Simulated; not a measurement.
# The (001) surface of NbAs in its 1x1 cell (cut with top plane Nb, bottom plane As), outermost plane spacing 0.96 Å in the ideal cut

Computed with r2SCAN, at the PBE geometry (plane waves to 500 eV, PAW).

Model: 8-atom slab, As4Nb4, 9.8 Å thick at the start (thin: gaps and levels are the slab's own), 11x11x1 mesh, Fermi-Dirac 0.1 eV, dipole correction, single point; on the structure that PBE left under its start's symmetry; no spin, no spin-orbit, no U.

| Item | Result |
|---|---|
| surface energy (mean of two unlike faces) | 2.10 J/m² |
| work function of the top face | 3.88 eV |
| cost | roughly 110 core-seconds |
